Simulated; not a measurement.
## Band gap of Cu₂ZnSnSe₄ (I-42m, No. 121) at several levels of theory

No measured gap is used here. The structure is the stannite ordering of the cations.

```csv
level (code),value (eV),cell (Å³/atom)
LDA,0.00,22.93
PBEsol,0.00,22.65
r²SCAN+SOC,(withheld),22.93
```

Problem. Complete the blanks.

Solution. 
- r²SCAN+SOC, value (eV): 0.03 (direct)

Computed values are for a static lattice. Spin–orbit coupling is included only where a level's name says +SOC; with heavier elements it mostly lowers gaps and can invert bands. A gap of zero means that the bands touch or overlap; how far they overlap is not shown. The r²SCAN+SOC gap is read on the k mesh of the run alone and can be too large. LDA and r²SCAN+SOC are at the measured cell with the atoms held at their measured positions, where forces of up to 0.85 and 0.69 eV/Å remain; the gap depends strongly on the Se position, so relaxing the atoms could change the small r²SCAN+SOC gap or close it. PBEsol is at its own relaxed cell and positions. Cutoffs and k meshes differ between the levels. The program's density-functional and Hartree–Fock values are scalar-relativistic unless marked +SOC, with PAW data made under PBE.
